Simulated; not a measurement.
Step 4 of a relaxation of a melt-quenched model of amorphous alumina (Al₂₄O₃₆). It is a model cell: composition and starting density were chosen by hand, and all elements were melted together.

```yaml
crystal:
  lattice:
    - [8.70496, 0.00000, 0.00000]
    - [0.00000, 8.70496, 0.00000]
    - [0.00000, 0.00000, 8.70496]
  atoms:
    - { symbol: Al, position: [0.93750, 0.90245, 0.44023] }
    - { symbol: Al, position: [0.26535, 0.60745, 0.25884] }
    - { symbol: Al, position: [0.58522, 0.50446, 0.08685] }
    - { symbol: Al, position: [0.28837, 0.88611, 0.37652] }
    - { symbol: Al, position: [0.10320, 0.19117, 0.28725] }
    - { symbol: Al, position: [0.24554, 0.83229, 0.98750] }
    - { symbol: Al, position: [0.83309, 0.32673, 0.50467] }
    - { symbol: Al, position: [0.77273, 0.10583, 0.76924] }
    - { symbol: Al, position: [0.54485, 0.75961, 0.90470] }
    - { symbol: Al, position: [0.98841, 0.57195, 0.52600] }
    - { symbol: Al, position: [0.64649, 0.84984, 0.26991] }
    - { symbol: Al, position: [0.24119, 0.33898, 0.53820] }
    - { symbol: Al, position: [0.81286, 0.47565, 0.85186] }
    - { symbol: Al, position: [0.72192, 0.20130, 0.23011] }
    - { symbol: Al, position: [0.26769, 0.46881, 0.86300] }
    - { symbol: Al, position: [0.07090, 0.21280, 0.92676] }
    - { symbol: Al, position: [0.74132, 0.77733, 0.66580] }
    - { symbol: Al, position: [0.35516, 0.28578, 0.11853] }
    - { symbol: Al, position: [0.89537, 0.57212, 0.22939] }
    - { symbol: Al, position: [0.37389, 0.08604, 0.78090] }
    - { symbol: Al, position: [0.52571, 0.10532, 0.51222] }
    - { symbol: Al, position: [0.87002, 0.91152, 0.02303] }
    - { symbol: Al, position: [0.35702, 0.69960, 0.63867] }
    - { symbol: Al, position: [0.09010, 0.92238, 0.71104] }
    - { symbol: O, position: [0.17586, 0.16887, 0.10209] }
    - { symbol: O, position: [0.47374, 0.97202, 0.36283] }
    - { symbol: O, position: [0.34905, 0.69104, 0.42823] }
    - { symbol: O, position: [0.28665, 0.50108, 0.65454] }
    - { symbol: O, position: [0.78870, 0.30836, 0.71694] }
    - { symbol: O, position: [0.36557, 0.19466, 0.59439] }
    - { symbol: O, position: [0.80510, 0.46974, 0.07782] }
    - { symbol: O, position: [0.41156, 0.94106, 0.93418] }
    - { symbol: O, position: [0.86453, 0.61155, 0.70268] }
    - { symbol: O, position: [0.81055, 0.51774, 0.41492] }
    - { symbol: O, position: [0.72811, 0.01032, 0.16784] }
    - { symbol: O, position: [0.28522, 0.89601, 0.64149] }
    - { symbol: O, position: [0.07772, 0.56068, 0.31619] }
    - { symbol: O, position: [0.67486, 0.21153, 0.43251] }
    - { symbol: O, position: [0.89992, 0.99377, 0.63713] }
    - { symbol: O, position: [0.05479, 0.85516, 0.91517] }
    - { symbol: O, position: [0.03772, 0.36545, 0.55282] }
    - { symbol: O, position: [0.73729, 0.85483, 0.87227] }
    - { symbol: O, position: [0.24206, 0.80028, 0.18647] }
    - { symbol: O, position: [0.58435, 0.06344, 0.70655] }
    - { symbol: O, position: [0.56849, 0.71270, 0.13551] }
    - { symbol: O, position: [0.56260, 0.30259, 0.15481] }
    - { symbol: O, position: [0.88708, 0.11545, 0.94353] }
    - { symbol: O, position: [0.91222, 0.24908, 0.29369] }
    - { symbol: O, position: [0.15818, 0.10548, 0.78406] }
    - { symbol: O, position: [0.26796, 0.30480, 0.33548] }
    - { symbol: O, position: [0.61192, 0.54604, 0.88981] }
    - { symbol: O, position: [0.36348, 0.28513, 0.90600] }
    - { symbol: O, position: [0.10934, 0.00623, 0.37835] }
    - { symbol: O, position: [0.54738, 0.73843, 0.68769] }
    - { symbol: O, position: [0.74138, 0.83673, 0.45500] }
    - { symbol: O, position: [0.04915, 0.76700, 0.54750] }
    - { symbol: O, position: [0.31866, 0.67253, 0.87574] }
    - { symbol: O, position: [0.06451, 0.41723, 0.90192] }
    - { symbol: O, position: [0.35303, 0.49476, 0.11504] }
    - { symbol: O, position: [0.87674, 0.77632, 0.19390] }
```

Level of theory: PBE, scalar-relativistic without spin-orbit coupling (plane waves to 420 eV, PAW). Sampling: the zone centre alone; Fermi-Dirac width 0.02 eV; no spin polarisation.

Task: What forces act on the atoms?

Result: 
| atom | Fx | Fy | Fz |
|---|---|---|---|
| Al1 | -0.09 | -0.09 | -0.27 |
| Al2 | -0.06 | 0.24 | 0.29 |
| Al3 | 0.05 | 0.05 | -0.15 |
| Al4 | -0.31 | -0.30 | 0.39 |
| Al5 | -0.35 | 0.05 | 0.16 |
| Al6 | -0.08 | -0.03 | 0.21 |
| Al7 | -0.07 | -0.14 | -0.23 |
| Al8 | 0.19 | 0.11 | -0.12 |
| Al9 | -0.03 | -0.21 | -0.16 |
| Al10 | -0.01 | 0.11 | 0.21 |
| Al11 | -0.23 | 0.22 | -0.11 |
| Al12 | 0.13 | 0.22 | 0.05 |
| Al13 | -0.04 | 0.03 | -0.03 |
| Al14 | 0.25 | -0.01 | -0.18 |
| Al15 | -0.04 | 0.02 | 0.23 |
| Al16 | -0.05 | 0.29 | 0.31 |
| Al17 | 0.11 | 0.07 | -0.06 |
| Al18 | 0.08 | 0.05 | 0.18 |
| Al19 | -0.19 | 0.04 | -0.14 |
| Al20 | -0.03 | 0.62 | 0.24 |
| Al21 | 0.09 | -0.14 | 0.28 |
| Al22 | -0.09 | -0.24 | 0.13 |
| Al23 | 0.27 | -0.37 | -0.10 |
| Al24 | -0.34 | 0.18 | 0.29 |
| O25 | -0.04 | -0.07 | -0.43 |
| O26 | 0.28 | 0.13 | -0.13 |
| O27 | -0.05 | -0.25 | -0.21 |
| O28 | -0.10 | -0.12 | -0.01 |
| O29 | 0.06 | -0.13 | 0.11 |
| O30 | -0.02 | -0.08 | -0.07 |
| O31 | 0.10 | 0.17 | 0.01 |
| O32 | -0.07 | 0.02 | 0.01 |
| O33 | -0.03 | 0.02 | -0.03 |
| O34 | 0.19 | -0.12 | 0.15 |
| O35 | -0.11 | -0.22 | -0.07 |
| O36 | 0.19 | -0.01 | -0.32 |
| O37 | 0.21 | -0.08 | -0.03 |
| O38 | -0.07 | 0.10 | 0.31 |
| O39 | 0.01 | -0.02 | 0.18 |
| O40 | 0.07 | -0.04 | -0.05 |
| O41 | -0.09 | 0.01 | -0.17 |
| O42 | 0.01 | -0.03 | 0.09 |
| O43 | 0.06 | 0.14 | -0.16 |
| O44 | -0.14 | -0.01 | -0.15 |
| O45 | 0.11 | -0.02 | 0.01 |
| O46 | -0.09 | 0.11 | -0.12 |
| O47 | -0.08 | 0.11 | 0.03 |
| O48 | 0.06 | -0.15 | 0.19 |
| O49 | 0.23 | -0.20 | -0.31 |
| O50 | -0.02 | -0.03 | 0.01 |
| O51 | -0.02 | -0.08 | 0.15 |
| O52 | -0.02 | -0.08 | -0.19 |
| O53 | -0.16 | 0.18 | -0.01 |
| O54 | -0.19 | 0.14 | 0.06 |
| O55 | 0.19 | -0.02 | 0.29 |
| O56 | -0.10 | -0.08 | -0.20 |
| O57 | 0.01 | 0.07 | -0.01 |
| O58 | 0.16 | -0.23 | -0.14 |
| O59 | 0.08 | -0.07 | -0.21 |
| O60 | 0.23 | 0.15 | 0.00 |
(forces in eV/Å)
